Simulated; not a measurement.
Related cells compared by their size of the site moment on Fe.

Cell A: a layer of C (graphite, P6₃/mmc), 71 atoms, hexagonal cell of 14.79 Å (189.4 Å²), symmetry Cmmm within 0.02 Å, 0.0 Å thick under 16 Å of vacuum, in-plane vectors held at the crystal's; planes from bottom to top: FeC66N4, all atoms in one plane; added, foreign or displaced atoms, within the planes: FeN4 bound through N to 2 C at 1.37–1.39 Å; spin state with PBE: net moment 1.9 μB a cell, k-point mesh 2×2×1.
```
CELL_PARAMETERS angstrom
     14.78977     0.00000     0.00000
     -7.39488    12.80832     0.00000
      0.00000     0.00000    16.00000
ATOMIC_POSITIONS crystal
  C  0.05355 0.11100 0.50000
  C  0.11249 0.05906 0.50000
  C  0.05288 0.27792 0.50000
  C  0.10777 0.22214 0.50000
  C  0.05508 0.44544 0.50000
  C  0.10830 0.38875 0.50000
  C  0.05661 0.61323 0.50000
  C  0.11118 0.55685 0.50000
  C  0.05748 0.78104 0.50000
  C  0.11250 0.72499 0.50000
  C  0.05699 0.94690 0.50000
  C  0.11359 0.89327 0.50000
  C  0.22418 0.11924 0.50000
  C  0.28232 0.06465 0.50000
  C  0.21699 0.27723 0.50000
  N  0.27441 0.22778 0.50000
  C  0.21896 0.44453 0.50000
  C  0.27309 0.38944 0.50000
  C  0.22183 0.61230 0.50000
  C  0.27589 0.55567 0.50000
  C  0.22356 0.78104 0.50000
  C  0.27804 0.72411 0.50000
  C  0.22591 0.95183 0.50000
  C  0.27968 0.89327 0.50000
  C  0.39506 0.11924 0.50000
  C  0.44658 0.05906 0.50000
  N  0.45336 0.22778 0.50000
  N  0.37997 0.43889 0.50000
  C  0.38676 0.60760 0.50000
  C  0.43827 0.54743 0.50000
  C  0.38866 0.77740 0.50000
  C  0.44342 0.71977 0.50000
  C  0.38991 0.94690 0.50000
  C  0.44467 0.88927 0.50000
  C  0.55745 0.11100 0.50000
  C  0.61150 0.05437 0.50000
  C  0.56024 0.27723 0.50000
  C  0.61437 0.22214 0.50000
  N  0.55892 0.43889 0.50000
  C  0.61635 0.38944 0.50000
  C  0.55101 0.60202 0.50000
  C  0.60916 0.54743 0.50000
  C  0.55365 0.77340 0.50000
  C  0.60742 0.71484 0.50000
  C  0.55529 0.94255 0.50000
  C  0.60977 0.88563 0.50000
  C  0.72215 0.10981 0.50000
  C  0.77672 0.05344 0.50000
  C  0.72503 0.27792 0.50000
  C  0.77825 0.22123 0.50000
  C  0.72557 0.44453 0.50000
  C  0.78045 0.38875 0.50000
  C  0.72085 0.60760 0.50000
  C  0.77978 0.55567 0.50000
  C  0.71974 0.77340 0.50000
  C  0.77634 0.71977 0.50000
  C  0.72084 0.94168 0.50000
  C  0.77585 0.88563 0.50000
  C  0.88766 0.10981 0.50000
  C  0.94287 0.05437 0.50000
  C  0.88887 0.27774 0.50000
  C  0.94298 0.22123 0.50000
  C  0.89035 0.44544 0.50000
  C  0.94446 0.38892 0.50000
  C  0.89047 0.61230 0.50000
  C  0.94567 0.55685 0.50000
  C  0.88874 0.77740 0.50000
  C  0.94607 0.72411 0.50000
  C  0.88726 0.94255 0.50000
  C  0.94460 0.88927 0.50000
  Fe 0.41667 0.33333 0.50000
```

Cell B: a layer of C (graphite, P6₃/mmc), 73 atoms, hexagonal cell of 14.79 Å (189.4 Å²), symmetry Cm within 0.02 Å, 2.8 Å thick under 16 Å of vacuum, in-plane vectors held at the crystal's; planes from bottom to top: FeC66N4 | O × 2, its two faces unlike (dipole correction applied); added, foreign or displaced atoms, above the top plane and within the planes: FeN4O2 bound through N to 2 C at 1.36–1.39 Å; spin state with PBE: moments up on 1 and down on 1 atoms, net moment 0.1 μB a cell, k-point mesh 2×2×1.
```
CELL_PARAMETERS angstrom
     14.78977     0.00000     0.00000
     -7.39488    12.80832     0.00000
      0.00000     0.00000    18.26911
ATOMIC_POSITIONS crystal
  C  0.05352 0.11117 0.43682
  C  0.11231 0.05936 0.43819
  C  0.05284 0.27803 0.43479
  C  0.10772 0.22231 0.43617
  C  0.05496 0.44554 0.43440
  C  0.10836 0.38906 0.43478
  C  0.05657 0.61353 0.43547
  C  0.11118 0.55722 0.43520
  C  0.05742 0.78135 0.43715
  C  0.11247 0.72533 0.43663
  C  0.05678 0.94710 0.43783
  C  0.11360 0.89366 0.43811
  C  0.22413 0.11965 0.44012
  C  0.28242 0.06528 0.44017
  C  0.21708 0.27727 0.43840
  N  0.27401 0.22799 0.44164
  C  0.21896 0.44478 0.43614
  C  0.27337 0.38980 0.43837
  C  0.22170 0.61261 0.43619
  C  0.27589 0.55591 0.43679
  C  0.22350 0.78139 0.43715
  C  0.27793 0.72445 0.43684
  C  0.22588 0.95221 0.43884
  C  0.27965 0.89373 0.43796
  C  0.39510 0.11981 0.43930
  C  0.44664 0.05952 0.43744
  N  0.45369 0.22830 0.43993
  N  0.37958 0.43909 0.44153
  C  0.38650 0.60773 0.43814
  C  0.43803 0.54743 0.44006
  C  0.38858 0.77764 0.43718
  C  0.44322 0.71998 0.43776
  C  0.38992 0.94724 0.43751
  C  0.44458 0.88957 0.43706
  C  0.55726 0.11123 0.43603
  C  0.61144 0.05453 0.43577
  C  0.55991 0.27738 0.43674
  C  0.61423 0.22230 0.43507
  N  0.55894 0.43880 0.43997
  C  0.61606 0.38971 0.43675
  C  0.55069 0.60181 0.44014
  C  0.60884 0.54728 0.43930
  C  0.55349 0.77342 0.43806
  C  0.60722 0.71488 0.43880
  C  0.55521 0.94269 0.43665
  C  0.60962 0.88573 0.43709
  C  0.72195 0.10990 0.43492
  C  0.77658 0.05355 0.43544
  C  0.72475 0.27801 0.43404
  C  0.77817 0.22152 0.43404
  C  0.72547 0.44479 0.43511
  C  0.78028 0.38907 0.43406
  C  0.72067 0.60757 0.43749
  C  0.77958 0.55586 0.43608
  C  0.71946 0.77335 0.43796
  C  0.77621 0.71985 0.43755
  C  0.72069 0.94176 0.43660
  C  0.77566 0.88570 0.43715
  C  0.88750 0.10986 0.43520
  C  0.94262 0.05447 0.43623
  C  0.88875 0.27789 0.43384
  C  0.94296 0.22155 0.43441
  C  0.89019 0.44557 0.43407
  C  0.94440 0.38919 0.43385
  C  0.89045 0.61255 0.43584
  C  0.94559 0.55719 0.43497
  C  0.88856 0.77752 0.43712
  C  0.94606 0.72440 0.43672
  C  0.88702 0.94264 0.43688
  C  0.94449 0.88945 0.43724
  Fe 0.41725 0.33353 0.45307
  O  0.41858 0.33363 0.55061
  O  0.49397 0.33377 0.58514
```

Plane-wave PAW calculations with the program, its PAW set soft_1, cutoff 420 eV. The structures are at rest with PBE+D3(BJ), within the held lattices; other levels are single points on them. Neutral cells; Fermi-Dirac smearing of at most 0.05 eV in the solids, energies taken to zero width. The lattices are those relaxed with PBE+D3(BJ), so at other levels the solids can be strained. Larger cells are relaxed from a start prepared with the learned potential CHGNet, on a coarser mesh till forces fall under 0.03 eV/Å, which some starts already meet. Cells are local rest points, mostly with their start's symmetry. No Hubbard U is applied. No search over spin orders was made beyond those shown. Values are for these cell sizes. A dispersion term ran beside these levels; it doesn't touch the electrons. Spin density integrated in a sphere around each atom; mean over the atoms, with the range where they differ.

Values (μB):

```tsv
system	PBE
A	1.64
B	0.55
```

With PBE the value of A exceeds that of B by 1.09 μB.
